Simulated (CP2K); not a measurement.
## Several settings converged on a (111) slab of HfO2 (cut from a parent of space group no. 225; 6 atoms in the cell)

```yaml
crystal:
  lattice:
    - [3.58133, 0.00000, 0.00000]
    - [1.79066, 3.10152, 0.00000]
    - [0.00000, 0.00000, 18.38619]
  atoms:
    - { symbol: Hf, position: [0.66667, 0.66667, 0.42048] }
    - { symbol: Hf, position: [0.00000, 0.00000, 0.57952] }
    - { symbol: O, position: [0.33333, 0.33333, 0.38072] }
    - { symbol: O, position: [0.00000, 0.00000, 0.46024] }
    - { symbol: O, position: [0.66667, 0.66667, 0.53976] }
    - { symbol: O, position: [0.33333, 0.33333, 0.61928] }
```

Base method: CP2K with PBE, GPW, DZVP-MOLOPT-SR-GTH basis, GTH-PBE potentials (GTH_POTENTIALS).

Base settings: CUTOFF = 500 Ry; REL_CUTOFF = 50 Ry; SMEAR/METHOD = FERMI_DIRAC; ELECTRONIC_TEMPERATURE = 232.09 K; KPOINTS/SCHEME = MONKHORST-PACK 4 4 1; GAMMA_CENTERED = T; XC_FUNCTIONAL = PBE; Hf/BASIS_SET = DZVP-MOLOPT-SR-GTH-q12; Hf/POTENTIAL = GTH-PBE-q12; O/BASIS_SET = DZVP-MOLOPT-SR-GTH-q6.

Core times come from one kind of shared machine, to one figure; runs under 30 s give none.

**The k-point mesh**

Moved along: GAMMA_CENTERED.

Only quantities that move along the ladder and can be compared are tabulated.

```tsv
KPOINTS/SCHEME	free energy less the last step's (meV/atom)	largest difference of a force vector from the last step's (eV/Å)	gap on the mesh (eV)
MONKHORST-PACK 2 2 1	90.68	0.463	4.272
MONKHORST-PACK 3 3 1	2.52	0.035	4.395
MONKHORST-PACK 4 4 1	0.44	0.005	4.365
MONKHORST-PACK 5 5 1	0.13	0.000	4.326
MONKHORST-PACK 6 6 1	0.03	0.000	4.365
MONKHORST-PACK 7 7 1	0.01	0.000	4.332
MONKHORST-PACK 8 8 1	0.00	0.000	4.338
MONKHORST-PACK 9 9 1	0.00	0.000	4.330
MONKHORST-PACK 11 11 1	0.00	0.000	4.328
MONKHORST-PACK 12 12 1	0.00	0.000	4.328
MONKHORST-PACK 14 14 1	0.00	0.000	4.326
MONKHORST-PACK 17 17 1	0.00	0.000	4.327
MONKHORST-PACK 20 20 1	0.00	0.000	4.327
```

Coarsest KPOINTS/SCHEME that holds the forces within 0.02 eV/Å of the last step, with all finer ones: MONKHORST-PACK 4 4 1; the step before is off by 0.035 eV/Å.

Coarsest KPOINTS/SCHEME that holds the free energy within 5 meV/atom of the last step, with all finer ones: MONKHORST-PACK 3 3 1; the step before is off by 91 meV/atom.

The gap on the mesh jumps up and down from mesh to mesh; it is no smooth measure of convergence.

**The depth of the slab**

On a (111) slab of HfO2 (cut from a parent of space group no. 225; 3 atoms in the cell), and deeper slabs.

Surface energy = (E_slab − N e_bulk)/2A, with e_bulk from the bulk crystal on its finest mesh (666 k-points); errors per atom of slab and bulk, whose meshes differ, grow with N.

The mesh stays at the base's, so the ladder's end is converged at best in this setting alone.

Only quantities that move along the ladder and can be compared are tabulated; forces are left out, as grid noise moves with the cell.

| atoms | unrelaxed surface energy (J/m²) | gap on the mesh (eV) | core time / last (rough) |
|---|---|---|---|
| 3 | 1.298 | 3.525 | – |
| 6 | 1.114 | 4.365 | 0.3 |
| 9 | 1.124 | 4.196 | 0.4 |
| 12 | 1.121 | 4.138 | 0.6 |
| 15 | 1.120 | 4.090 | 0.8 |
| 18 | 1.119 | 4.061 | 1 |

Smallest size that holds the unrelaxed surface energy within 0.01 J/m² of the last step, with all finer ones: 6, at about 0.3 of the last step's time; the step before is off by 0.18 J/m².

State of the gap on the mesh at the end of the ladder: still drifting one way, by 0.078 eV over the last two steps, so the last step is no safe reference.

On the base run: the starting cell has typed, rounded lattice constants, without a prior relaxation at this level. The slab is cut from that crystal, and its faces are unrelaxed. Its lattice was rescaled by up to half a per cent. Spin-orbit coupling is off. Spin polarisation is off, though cut faces can carry moments; a gap of a slab can lie between surface states. Values carry the incompleteness of an atom-centred basis. In the base run, forces exceed 1 eV/Å.
